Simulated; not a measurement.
Functionals compared on H on the 1x1 (0001) surface of PdCoO2 (cut with top plane Pd), one in a 2x2 cell, started at the site 'bridge Pd-Pd (span 2.9 Å)', in the program (plane waves, PAW). The structure was relaxed with PBE; the other rows are single points on it, each with its references at the same level. Cutoff 420 eV (500 eV for r2SCAN).

Host crystal: PdCoO2, a metal or without a clear band gap (PBE).

Slab: 37 atoms, 12.1 Å thick at the start under the adsorbate; k 6x6x1, smearing 0.1 eV, dipole-corrected; 16 atoms held, the rest relaxed; start symmetry kept, larger cells not searched; no spin (magnetic order not tried), no spin-orbit, no U, no dispersion correction. At the end it is bonded to 3 Pd. In PBE it is, or lies within 0.03 eV of, the lowest of the starts that converged. These notes are the PBE run's. Adsorption energies are against ½ H2(g). A negative adsorption energy means that the adsorbate is more stable on the surface than in its reference.

```tsv
functional	adsorption energy (eV)	work function of the top face (eV)	change of the work function (eV)	rough cost of the single point
PBE	-0.49	4.93	0.28	–
RPBE	[?]	[?]	[?]	roughly 4 core-minutes
r2SCAN	-0.50	4.80	0.34	around 13 core-minutes (rough)
```

Q: Complete the blanks.

A: 
- RPBE, adsorption energy (eV): -0.32
- RPBE, work function of the top face (eV): 4.73
- RPBE, change of the work function (eV): 0.30

The program is a first-principles code.
